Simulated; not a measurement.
**Worked energetics: Cu(111)**

Cu(111), 3 layers, surface cell 7.6 x 7.6 Å, 4x4x1 k points. Calculation: PBE-D3(BJ) (plane waves to 420 eV, PAW). The slab states were run without spin polarisation. No Hubbard U. Energies are electronic; tops by NEB or saddle search, between relaxed ends that need not be the lowest states, on an unconverged cell and mesh. A partial Hessian shows a single imaginary mode at the top, within the atoms moved.

Step: the adsorbed fragment of CF2 loses a further F (ending with Cu(6)-C(a0), Cu(9)-F(a2), Cu(12)-F(a2), Cu(18)-F(a2), Cu(24)-F(a1)), starting from the product of an earlier step (CF2 dissociates at its C-F bond, F on Cu and C on Cu (to a Cu site 2.5 Å from the first)). In the end state two surface atoms, Cu(6) and Cu(9), are lifted well out of the top layer, so the reaction energy and back barrier include this reconstruction and aren't those of C and F on a flat surface.

Total energies of the cell in eV (only differences have meaning):

```
state               energy (eV)
------------------  -----------
start               -180747.914
top of the barrier  -180745.960
end                 -180747.140
```

Task: Work out the barrier, the reaction energy, the back barrier, the rate at 573 K and the temperature at which it reaches one per second, for an assumed prefactor of 1e13 per second.

Result: Barrier = -180745.960 - (-180747.914) = 1.95 eV. Reaction energy = -180747.140 - (-180747.914) = +0.77 eV. Back barrier = -180745.960 - (-180747.140) = 1.18 eV.
With an assumed prefactor of 1e13 per second, the rate at 573 K (kT = 0.0494 eV) is 1e13 x exp(-1.95 / 0.0494) = about 10^-4.2 per second, and it reaches one per second at T = 1.95 / (8.617e-5 x ln 1e13) = about 760 K.
